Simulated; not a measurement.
Take Ir in the fcc (Cu type) structure (space group Fm-3m, No. 225; a = 3.844 Å) as the base. Axes: x, y, z lie along the cube axes.

All numbers come from r2SCAN/PAW, without spin-orbit coupling.

For the base:

```
Property                        Result
-----------------------------  -------
Shortest interatomic distance  2.718 Å
Pressure                       0.0 GPa
```

Now apply this change: tensor shear ε_xz = +0.75 % (engineering shear γ = 0.0150); the atoms relax in the strained cell.

### Question
Predict the new shortest interatomic distance.

### Answer
The shortest interatomic distance decreases by 0.020 Å, from 2.718 Å to 2.698 Å.

### Question
What happens to the energy relative to the base?

### Answer
The energy goes up by 2.7 meV/atom.

### Question
Predict the new pressure.

### Answer
The pressure (mean of the normal stresses, compression positive) hardly moves (from 0.0 GPa to 0.1 GPa).

Without a gap, meshes like the base's 21×21×21 leave anisotropic stresses uncertain by several tenths of a GPa, and small strain energies with them. No phonon test of stability was made. All final runs are without spin polarisation.
